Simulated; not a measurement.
Time series of an NVE run of composition GaSi15, cell Ga4Si60, held well above this temperature first, at a temperature that wasn't checked against the liquidus, so perhaps supercooled [in the run: it was liquid; density 2.65 g/cm³]. Level of theory: PBE (plane waves, PAW). Free energies are counted from the first row's. On the run's last frame a denser k-mesh moved the forces by 0.099 eV/Å rms, the static pressure by 0.10 GPa and the free energy by 10 meV/atom, which is about how far such values are converged.

```json
[
 {"t (fs)": "0.0", "F − F0 (eV)": "0.000", "E_kin (eV)": "12.277", "P (GPa)": "0.23"},
 {"t (fs)": "102.0", "F − F0 (eV)": "-0.682", "E_kin (eV)": "12.963", "P (GPa)": "-2.19"},
 {"t (fs)": "204.0", "F − F0 (eV)": "1.246", "E_kin (eV)": "11.038", "P (GPa)": "-0.95"},
 {"t (fs)": "306.0", "F − F0 (eV)": "1.721", "E_kin (eV)": "10.560", "P (GPa)": "-1.32"},
 {"t (fs)": "408.0", "F − F0 (eV)": "1.618", "E_kin (eV)": "10.662", "P (GPa)": "0.22"},
 {"t (fs)": "510.0", "F − F0 (eV)": "1.293", "E_kin (eV)": "10.987", "P (GPa)": "-0.54"},
 {"t (fs)": "612.0", "F − F0 (eV)": "-1.068", "E_kin (eV)": "13.344", "P (GPa)": "-1.68"},
 {"t (fs)": "714.0", "F − F0 (eV)": "-0.408", "E_kin (eV)": "12.685", "P (GPa)": "-1.40"},
 {"t (fs)": "816.0", "F − F0 (eV)": "0.865", "E_kin (eV)": "11.416", "P (GPa)": "-1.84"},
 {"t (fs)": "918.0", "F − F0 (eV)": "-0.468", "E_kin (eV)": "12.745", "P (GPa)": "-0.61"},
 {"t (fs)": "1020.0", "F − F0 (eV)": "1.793", "E_kin (eV)": "10.489", "P (GPa)": "0.22"},
 {"t (fs)": "1122.0", "F − F0 (eV)": "1.204", "E_kin (eV)": "11.077", "P (GPa)": "-0.16"},
 {"t (fs)": "1224.0", "F − F0 (eV)": "0.683", "E_kin (eV)": "11.598", "P (GPa)": "1.58"},
 {"t (fs)": "1326.0", "F − F0 (eV)": "-0.695", "E_kin (eV)": "12.970", "P (GPa)": "-0.29"},
 {"t (fs)": "1428.0", "F − F0 (eV)": "0.171", "E_kin (eV)": "12.103", "P (GPa)": "-0.06"},
 {"t (fs)": "1530.0", "F − F0 (eV)": "1.630", "E_kin (eV)": "10.654", "P (GPa)": "-2.24"},
 {"t (fs)": "1632.0", "F − F0 (eV)": "1.650", "E_kin (eV)": "10.629", "P (GPa)": "-1.95"},
 {"t (fs)": "1734.0", "F − F0 (eV)": "1.317", "E_kin (eV)": "10.965", "P (GPa)": "-1.13"},
 {"t (fs)": "1836.0", "F − F0 (eV)": "0.373", "E_kin (eV)": "11.907", "P (GPa)": "-1.51"},
 {"t (fs)": "1938.0", "F − F0 (eV)": "0.893", "E_kin (eV)": "11.386", "P (GPa)": "-1.80"},
 {"t (fs)": "2040.0", "F − F0 (eV)": "1.286", "E_kin (eV)": "10.991", "P (GPa)": "-1.42"},
 {"t (fs)": "2142.0", "F − F0 (eV)": "0.849", "E_kin (eV)": "11.428", "P (GPa)": "-1.30"},
 {"t (fs)": "2244.0", "F − F0 (eV)": "0.811", "E_kin (eV)": "11.467", "P (GPa)": "-0.85"},
 {"t (fs)": "2346.0", "F − F0 (eV)": "2.784", "E_kin (eV)": "9.497", "P (GPa)": "-0.85"},
 {"t (fs)": "2448.0", "F − F0 (eV)": "1.008", "E_kin (eV)": "11.273", "P (GPa)": "-0.33"},
 {"t (fs)": "2550.0", "F − F0 (eV)": "-0.670", "E_kin (eV)": "12.946", "P (GPa)": "-1.13"},
 {"t (fs)": "2652.0", "F − F0 (eV)": "0.862", "E_kin (eV)": "11.416", "P (GPa)": "-0.81"},
 {"t (fs)": "2754.0", "F − F0 (eV)": "2.143", "E_kin (eV)": "10.136", "P (GPa)": "0.18"},
 {"t (fs)": "2856.0", "F − F0 (eV)": "0.747", "E_kin (eV)": "11.531", "P (GPa)": "-1.17"},
 {"t (fs)": "2958.0", "F − F0 (eV)": "0.124", "E_kin (eV)": "12.152", "P (GPa)": "-1.12"},
 {"t (fs)": "3060.0", "F − F0 (eV)": "0.492", "E_kin (eV)": "11.786", "P (GPa)": "0.37"},
 {"t (fs)": "3162.0", "F − F0 (eV)": "-0.276", "E_kin (eV)": "12.551", "P (GPa)": "-0.36"},
 {"t (fs)": "3264.0", "F − F0 (eV)": "0.815", "E_kin (eV)": "11.464", "P (GPa)": "-1.17"},
 {"t (fs)": "3366.0", "F − F0 (eV)": "-0.053", "E_kin (eV)": "12.328", "P (GPa)": "-0.92"},
 {"t (fs)": "3468.0", "F − F0 (eV)": "1.535", "E_kin (eV)": "10.746", "P (GPa)": "-0.83"},
 {"t (fs)": "3570.0", "F − F0 (eV)": "2.101", "E_kin (eV)": "10.179", "P (GPa)": "0.24"},
 {"t (fs)": "3672.0", "F − F0 (eV)": "0.641", "E_kin (eV)": "11.636", "P (GPa)": "0.31"},
 {"t (fs)": "3774.0", "F − F0 (eV)": "1.013", "E_kin (eV)": "11.270", "P (GPa)": "-0.01"},
 {"t (fs)": "3876.0", "F − F0 (eV)": "1.495", "E_kin (eV)": "10.784", "P (GPa)": "-0.98"},
 {"t (fs)": "3978.0", "F − F0 (eV)": "1.196", "E_kin (eV)": "11.082", "P (GPa)": "-1.13"},
 {"t (fs)": "4080.0", "F − F0 (eV)": "0.471", "E_kin (eV)": "11.807", "P (GPa)": "-0.10"},
 {"t (fs)": "4182.0", "F − F0 (eV)": "1.776", "E_kin (eV)": "10.502", "P (GPa)": "-0.27"},
 {"t (fs)": "4284.0", "F − F0 (eV)": "1.396", "E_kin (eV)": "10.882", "P (GPa)": "-0.08"},
 {"t (fs)": "4386.0", "F − F0 (eV)": "1.131", "E_kin (eV)": "11.151", "P (GPa)": "-1.37"},
 {"t (fs)": "4488.0", "F − F0 (eV)": "2.507", "E_kin (eV)": "9.774", "P (GPa)": "-1.26"},
 {"t (fs)": "4590.0", "F − F0 (eV)": "2.153", "E_kin (eV)": "10.131", "P (GPa)": "-1.22"},
 {"t (fs)": "4692.0", "F − F0 (eV)": "1.669", "E_kin (eV)": "10.613", "P (GPa)": "-1.01"},
 {"t (fs)": "4794.0", "F − F0 (eV)": "1.170", "E_kin (eV)": "11.113", "P (GPa)": "-0.44"},
 {"t (fs)": "4896.0", "F − F0 (eV)": "0.306", "E_kin (eV)": "11.974", "P (GPa)": "-0.56"},
 {"t (fs)": "4998.0", "F − F0 (eV)": "0.558", "E_kin (eV)": "11.716", "P (GPa)": "-0.58"},
 {"t (fs)": "5100.0", "F − F0 (eV)": "1.521", "E_kin (eV)": "10.761", "P (GPa)": "-1.48"},
 {"t (fs)": "5202.0", "F − F0 (eV)": "-0.573", "E_kin (eV)": "12.849", "P (GPa)": "-2.46"},
 {"t (fs)": "5304.0", "F − F0 (eV)": "0.340", "E_kin (eV)": "11.941", "P (GPa)": "1.08"},
 {"t (fs)": "5406.0", "F − F0 (eV)": "1.298", "E_kin (eV)": "10.981", "P (GPa)": "-0.61"},
 {"t (fs)": "5508.0", "F − F0 (eV)": "0.593", "E_kin (eV)": "11.686", "P (GPa)": "0.41"},
 {"t (fs)": "5610.0", "F − F0 (eV)": "1.681", "E_kin (eV)": "10.601", "P (GPa)": "-0.47"},
 {"t (fs)": "5712.0", "F − F0 (eV)": "0.775", "E_kin (eV)": "11.502", "P (GPa)": "-0.61"},
 {"t (fs)": "5814.0", "F − F0 (eV)": "1.022", "E_kin (eV)": "11.257", "P (GPa)": "-2.22"},
 {"t (fs)": "5916.0", "F − F0 (eV)": "1.885", "E_kin (eV)": "10.397", "P (GPa)": "-0.49"},
 {"t (fs)": "6018.0", "F − F0 (eV)": "1.381", "E_kin (eV)": "10.898", "P (GPa)": "-0.92"},
 {"t (fs)": "6120.0", "F − F0 (eV)": "-0.806", "E_kin (eV)": "13.081", "P (GPa)": "-0.29"},
 {"t (fs)": "6222.0", "F − F0 (eV)": "0.765", "E_kin (eV)": "11.516", "P (GPa)": "-0.97"},
 {"t (fs)": "6324.0", "F − F0 (eV)": "1.011", "E_kin (eV)": "11.269", "P (GPa)": "-1.24"},
 {"t (fs)": "6426.0", "F − F0 (eV)": "-2.063", "E_kin (eV)": "14.337", "P (GPa)": "-2.07"},
 {"t (fs)": "6528.0", "F − F0 (eV)": "0.727", "E_kin (eV)": "11.552", "P (GPa)": "-1.51"},
 {"t (fs)": "6630.0", "F − F0 (eV)": "0.027", "E_kin (eV)": "12.250", "P (GPa)": "-1.41"},
 {"t (fs)": "6732.0", "F − F0 (eV)": "1.600", "E_kin (eV)": "10.681", "P (GPa)": "-0.18"},
 {"t (fs)": "6834.0", "F − F0 (eV)": "-0.211", "E_kin (eV)": "12.491", "P (GPa)": "0.37"},
 {"t (fs)": "6936.0", "F − F0 (eV)": "-0.069", "E_kin (eV)": "12.348", "P (GPa)": "-0.61"},
 {"t (fs)": "7038.0", "F − F0 (eV)": "0.406", "E_kin (eV)": "11.871", "P (GPa)": "-0.66"}
]
```

Problem. Estimate the mean temperature and pressure of the run and judge its energy conservation.

Solution. With 3N − 3 = 189 degrees of freedom, T = 2⟨E_kin⟩/((3N − 3)k_B) = 1409 ± 10 K over all steps; mean pressure -0.76 ± 0.10 GPa; F + E_kin drifts by 0.00 meV/atom per ps, negligible against the kinetic energy.
